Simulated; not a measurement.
SiC (I-4m2), PBEsol with spin-orbit coupling, rigid bands: Condition of this run: biaxial stress xx = yy = -1 GPa (compression positive) (the target of the relaxation). band gap 1.20 eV, N_c = 7.12e18 cm⁻³ and N_v = 8.32e19 cm⁻³ at 300 K, conductivity masses along x (a = (0.00, 2.18, 2.17) Å; b = (2.18, 0.00, 2.17) Å; c = (2.18, 2.18, 0.00) Å) of 0.260 mₑ (electrons) and 0.709 mₑ (holes). Take k_BT = 0.02585 eV.

Problem. Find the intrinsic carrier density and the intrinsic Fermi level.

Solution. n_i = √(N_c N_v) exp(−E_g/2k_BT) = 2.43e19 × exp(−23.21) = 2.0e9 cm⁻³. The level lies (k_BT/2) ln(N_v/N_c) = 32 meV from mid-gap (positive towards the conduction band). Each 0.1 eV added to the gap lowers n_i by a factor of 6.9.

Problem. A film of it is 3 nm thick, with its normal along the direction named. Estimate the confinement energies in an infinite well.

Solution. ħ²π²/(2m t²) = 0.376 eV·nm²/(m/mₑ × t²) gives 161 meV for electrons and 58.9 meV for holes, so the gap would widen to about 1.42 eV. Finite barriers and nonparabolic bands lower this, and with several valleys or bands the heaviest mass along the normal sets the lowest level, not this average.

Problem. What built-in voltage has an abrupt junction with N_A = 1e17 and N_D = 1e18 cm⁻³, all dopants ionised?

Solution. V_bi = E_g/e − (k_BT/e) ln(N_c N_v/(N_A N_D)) = 1.20 − 0.02585 × 8.69 = 0.98 V. It follows the computed gap one for one.

Rigid, parabolic bands with the computed gap; masses take one relaxation time for all states.
